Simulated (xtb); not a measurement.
xtb 6.7.1, GFN2-xTB: Hf(amdMe)(acac)3, 58 atoms. The geometry is a generated start, not checked to be a minimum at this level.

- run flags: --grad
- method: GFN2-xTB
- --acc: 1 (default)
- --etemp (K): 300 (default)
- basis functions: 148
- valence electrons: 156

Charge 0 and multiplicity 1 are set for this test and not shown to be the ground state.

One run each on 1 thread. Values of broydamp tried: 0.02, 0.05, 0.1, 0.2, 0.4 (default), 0.6, 0.8, 1.

Predict the course of the SCC iterations along this series.

Fewest SCC iterations, within one of each other: 0.2 with 16, 0.4 (default) with 16. The count rises to 37 at 0.02. All converge to one solution.

| broydamp | SCC iterations | end |
|---|---|---|
| 0.02 | 37 | same solution |
| 0.05 | 23 | same solution |
| 0.1 | 18 | same solution |
| 0.2 | 16 | same solution |
| 0.4 (default) | 16 | same solution |
| 0.6 | 20 | same solution |
| 0.8 | 21 | same solution |
| 1 | 26 | same solution |
